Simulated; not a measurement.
Consider Sn (space group I4_1/amd, No. 141; a = 5.947 Å, c = 3.212 Å).

(Cell as relaxed with PBE.)

Levels (PAW): PBE (420 eV, spin-orbit coupling left out); r2SCAN (500 eV, no SOC).

Each level relaxes its own structure.

```
base                      PBE    r2SCAN
-------------------  --------  --------
volume per atom      28.40 Å³  27.58 Å³
lattice parameter a   5.947 Å   5.886 Å
band gap                 zero      zero
```

It is then changed as follows: every Sn is replaced by Cd; the structure is relaxed again.

| quantity | PBE | r2SCAN |
|---|---|---|
| c/a ratio | 0.513 | [?] |
| volume per atom | 25.81 Å³ | [?] |
| band gap | zero | [?] |

**Question.** Predict the r2SCAN column.

**Answer.** 
- c/a ratio, r2SCAN: 0.493
- volume per atom, r2SCAN: 24.55 Å³
- band gap, r2SCAN: zero

PBE's c/a ratio lies 0.020 above r2SCAN's; PBE's volume per atom lies 1.26 Å³ above r2SCAN's (5.1 %); the two agree on the band gap. Neither level is exact; r2SCAN is the comparison here, not a measurement.

Stability against distortions was not tested. As relaxed here, Cd is a hypothetical phase, not in the database extracts checked.
